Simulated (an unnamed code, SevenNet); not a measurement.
For Ti5Si3 (P6₃/mcm, No. 193), the machine-learned potential SevenNet-l3i5 (trained on PBE and PBE+U data) gives:

```
Quantity              Result
-------------------  -------
lattice parameter a  7.469 Å
lattice parameter c  5.135 Å
```

Task: What does r²SCAN-D4 in the unnamed code (PAW) give for the same quantities?

Result: 
- lattice constant a: 7.430 Å (drops by 0.5 %)
- lattice parameter c: 5.096 Å (falls by 0.8 %)

Changes are worked out from the printed values.

Unless a cell is named, each level is at its own relaxed cell (SevenNet-l3i5 15.50, r²SCAN-D4 15.23 Å³/atom).

The crystal itself was run without spin with r²SCAN-D4; a magnetic state was not tried in these runs.

The unnamed code's density-functional and Hartree–Fock values are scalar-relativistic unless marked +SOC, with PAW data made under PBE.

The unnamed code is a program for electronic structure.
